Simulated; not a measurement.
BAs (zinc blende, F-43m), the quasi-harmonic free energy with the program, LDA functional, plane-wave PAW. Dynamical quadrupoles are not included, which affects long acoustic waves in this non-centrosymmetric crystal. The pressure is 5 GPa. The structure is held there; whether it is the stable one at that pressure was not tested.

```tsv
T (K)	α_L (10⁻⁶/K)	C_P (J/mol/K)	bulk modulus B_T (GPa)	γ
50	0.2	3.3	164	0.36
200	2.1	24.7	164	0.65
300	3.4	___	163	0.76
400	4.2	39.0	162	0.82
550	4.9	43.7	160	0.86
600	5.1	___	160	0.87
700	5.4	46.1	159	0.88
800	5.6	47.1	158	0.88
```

### Question
Some entries are withheld; supply them.

### Answer

- 300, C_P (J/mol/K): 33.5
- 600, C_P (J/mol/K): 44.6

Whether this phase is the stable one at each condition was not tested.
